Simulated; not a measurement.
**(Hf,W)N: HfW3N4**

A 16-atom cell of (Hf,W)N started in the rock salt structure, site fractions Hf 0.250, W 0.750, short-range order -0.11 in the first shell of the mixed sites (0 is random, a negative value favours unlike neighbours), space group Cmmm at the end, an ordered arrangement that its symmetry holds.

The mixing enthalpy is taken against the end members in the rock salt type (which need not be the stable form of WN), relaxed in the same cell and mesh, with WN held in the symmetric form, which may not be a minimum.

The numbers are results of PBE (plane waves to 420 eV, PAW), not measurements. No spin–orbit coupling; with elements this heavy it can move edges by tenths of an eV. Its k-point mesh 5×5×5, Fermi–Dirac width 0.05 eV.

| Item | Value |
|---|---|
| volume per atom | 10.61 Å³ |
| N–W bonds | 2.197 Å on average, from 2.136 to 2.232 (36) |
| Hf–N bonds | 2.251 Å on average, from 2.197 to 2.278 (12) |
| mixing enthalpy per site of the mixed sublattice | -140 meV |
| departure of the mean lattice parameter from Vegard's line | -0.2 % |

```xyz
16
Lattice="0.0000 4.8560 4.8560 4.3329 0.4109 4.4452 4.3329 4.4452 0.4109" Properties=species:S:1:pos:R:3 pbc="T T T"
W      0.0000     0.0000     0.0000
W      2.1664     2.2226     0.2054
Hf     2.1664     0.2054     2.2226
W      4.3329     2.4280     2.4280
W      0.0000     2.4280     2.4280
W      2.1664     4.6506     2.6335
Hf     2.1664     2.6335     4.6506
W      4.3329     4.8560     4.8560
N      2.1664     2.4782     2.3779
N      4.3025     4.6506     2.6335
N      4.3633     2.6335     4.6506
N      6.4993     4.8059     4.9062
N      2.1664     4.9062     4.8059
N      4.3025     7.0786     5.0615
N      4.3633     5.0615     7.0786
N      6.4993     7.2339     7.3342
```
